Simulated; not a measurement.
The reference is InP in the zinc blende structure (space group F-43m, No. 216; a = 5.960 Å). Axes: x, y, z lie along the cube axes.

(Cell as relaxed with PBE.)

Levels (PAW): PBE (420 eV, without spin-orbit coupling); r2SCAN (500 eV, no spin-orbit coupling).

Each level relaxes its own structure.

```
base                      PBE    r2SCAN
-------------------  --------  --------
volume per atom      26.46 Å³  25.76 Å³
lattice parameter a   5.960 Å   5.907 Å
band gap              0.44 eV   1.03 eV
```

The change: biaxial strain +0.48 %, plane normal [111], relaxed out of plane (Cartesian); in-plane vectors clamped, the third vector and the atoms free.

```tsv
quantity	PBE	r2SCAN
valence-band top at Γ (three highest levels, from the VBM)	0.00, -0.04, -0.04 eV	___
band gap	0.38 eV	___
```

Predict the r2SCAN column.


- valence-band top at Γ (three highest levels, from the VBM), r2SCAN: 0.00, -0.05, -0.05 eV
- band gap, r2SCAN: 0.96 eV

PBE's band gap lies 0.58 eV below r2SCAN's. Neither level is exact; r2SCAN is the comparison here, not a measurement.

Stability against distortions was not tested.
